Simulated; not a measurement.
Cost and result by functional for the adsorption energy of OH on the 1x1 (100) surface of monoclinic ZrO2 (cut with top plane 2 O), one in a 1x1 cell, started at the site 'over Zr at depth 1.1 Å', in the program (plane waves, PAW). Single points on the PBE structure, on one kind of machine; costs are rough ratios of the slab run's core time (references not counted) to the cheapest single point. r2SCAN's cost holds its higher cutoff (500 against 420 eV). Differences are taken against r2SCAN for comparison alone: no measured value is at hand, so the table doesn't rank accuracy. The points keep PBE's geometry, so the relaxation of a polaron and the settling of charge on one site are left out.

Host crystal: monoclinic ZrO2, with a band gap (PBE, scalar-relativistic without spin-orbit coupling).

Slab: 26 atoms, 9.4 Å thick at the start under the adsorbate (thin: gaps and levels are the slab's own); k 4x4x1, smearing 0.01 eV, dipole-corrected; 12 atoms held, the rest relaxed; no symmetry held; spin-polarised, ending with about 1.0 μB a cell; orders that need a larger cell were not tried, no spin-orbit, no U, no dispersion correction. At the end it is bonded to Zr. In PBE it is, or lies within 0.03 eV of, the lowest of the starts that converged. These notes are the PBE run's. RPBE: The program's check for a lower electronic state was not made. r2SCAN: The program's check for a lower electronic state was not made. Adsorption energies are against H2O(g) − ½ H2(g). A negative adsorption energy means that the adsorbate is more stable on the surface than in its reference.

```csv
functional,relative cost,adsorption energy (eV),less r2SCAN (eV)
RPBE,1,1.66,0.22
r2SCAN,2,1.44,0.00
PBE (the relaxed run's value),–,1.59,0.15
```

The values span 0.22 eV, while the single points' costs differ by a factor of roughly 2. Differences are of unrounded values.

The program is a first-principles code.
